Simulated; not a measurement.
**PbI2 with two functionals, isotropic strain +0.82 %**

Take PbI2 in the CdI2 type structure (space group P-3m1, No. 164; a = 4.559 Å, c = 6.973 Å) as the base.

(Cell as relaxed with PBE-D3(BJ).)

Levels (PAW, earlier PAW set): PBE-D3(BJ) (420 eV, without spin-orbit coupling); r2SCAN+rVV10 (500 eV, scalar-relativistic without spin-orbit coupling).

Each level relaxes its own structure.

```csv
base,PBE-D3(BJ),r2SCAN+rVV10
volume per atom,41.84 Å³,42.36 Å³
lattice parameter a,4.559 Å,4.560 Å
band gap,2.19 eV,2.59 eV
```

One thing is altered: the cell is scaled by 1.0082 in all directions, atoms relaxed at fixed cell.

```tsv
quantity	PBE-D3(BJ)	r2SCAN+rVV10
band gap	2.23 eV	2.63 eV
hole mass (principal values)	0.66, 0.99, 0.99 mₑ (at A)	0.68, 1.6, 1.6 mₑ (at A)
shift of the gap caused by the change	+0.04 eV	+0.04 eV
```

PBE-D3(BJ)'s band gap lies 0.40 eV below r2SCAN+rVV10's; the two agree on the shift of the gap caused by the change. Neither level is exact; r2SCAN+rVV10 is the comparison here, not a measurement.

With I and Pb present, leaving out spin-orbit coupling can change the band edges. Masses are band curvatures over ±0.01 Å⁻¹ around the edge. Stability against distortions was not tested.
